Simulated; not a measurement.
For PbTe (Pnma, No. 62, in a nearly hexagonal cell that is not the known high-pressure Pnma phase; start mp-2517816; another space group than a measured phase of this formula), PBEsol (PAW) gives:

| Property | Value |
|---|---|
| bulk modulus B0 | 40.8 GPa |
| cohesive energy | 3.41 eV/atom |
| band gap | 0.00 eV |

### Question
What does r²SCAN (plane waves, PAW) give for the same quantities?

### Answer

- bulk modulus: 40.7 GPa (is nearly the same)
- cohesive energy: 3.01 eV/atom (drops by 0.40 eV/atom)
- band gap: 0.39 eV (increases by 0.39 eV)

Changes are worked out from the printed values.

Unless a cell is named, each level is at its own relaxed cell (PBEsol 33.96, r²SCAN 35.44 Å³/atom).

Levels without +SOC leave out spin–orbit coupling, which shifts energies and cells of such heavy elements.

Levels without +SOC have no spin–orbit coupling; where heavier elements are present it shifts gaps, mostly down, and can invert bands. A gap of zero means that the bands touch or overlap. Density-functional gaps are differences of (generalised) Kohn–Sham levels.

Caveats: the bulk modulus is −V dP/dV from two relaxed cells at ±2 % in volume (PBEsol, r²SCAN); the relaxation could not lower the start's symmetry, so the cell can be a saddle point above a distorted one (PBEsol, r²SCAN). The program's density-functional and Hartree–Fock values are scalar-relativistic unless marked +SOC, with PAW data made under PBE.

A start named mp-… is a Materials Project structure, which can be a computed phase never made.
